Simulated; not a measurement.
A constructed model of the (111) surface of fcc Al, a layer of Mo in place of the second plane (bottom of the slab: a bare face, its two planes held)

Method: PBE (plane waves to 420 eV, PAW).

Slab: 6 atoms, 12.1 Å thick at the start with caps and adatoms (thin: gaps and levels are the slab's own); k 15x15x1, smearing 0.1 eV, dipole-corrected; 2 atoms held, the rest relaxed from a start with the gaps on both sides of the Mo plane set wider than between planes of bulk Al (the energy released depends on this start); held to the start's symmetry, so lower structures may exist; no spin, no spin-orbit, no U. It is one candidate, not shown to be the stable structure of the face.

```
Item                                                   Result
-----------------------------  ------------------------------
work function of the top face                         4.24 eV
energy released by relaxation                         0.41 eV
cost                           around 60 core-seconds (rough)
```
